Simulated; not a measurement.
Take Tl$_{2}$GeF$_{6}$ (space group P-3m1, No. 164; a = 5.821 Å, c = 4.883 Å; a cell from a computed database, its experimental status unchecked) as the base.

Method: DFT with PBEsol, PAW potentials and a 420 eV plane-wave cutoff, no spin-orbit coupling.

For the base:

* **Lattice parameter a**: 5.821 Å

Now apply this change: full substitution Tl → Bi; the structure is relaxed again.

Tabulated Pauling electronegativity and covalent radius: Tl 1.62, 1.45 Å; Bi 2.02, 1.48 Å.

Question: What happens to the lattice parameter a?

Answer: The lattice parameter a drops by 0.4544 Å to 5.366 Å.

No phonon test of stability was made. As relaxed here, Bi2GeF6 is a hypothetical phase, not in the database extracts checked. All final runs are without spin polarisation. Bi2GeF6 changed shape or symmetry markedly on relaxing and may have left the parent's structure type.
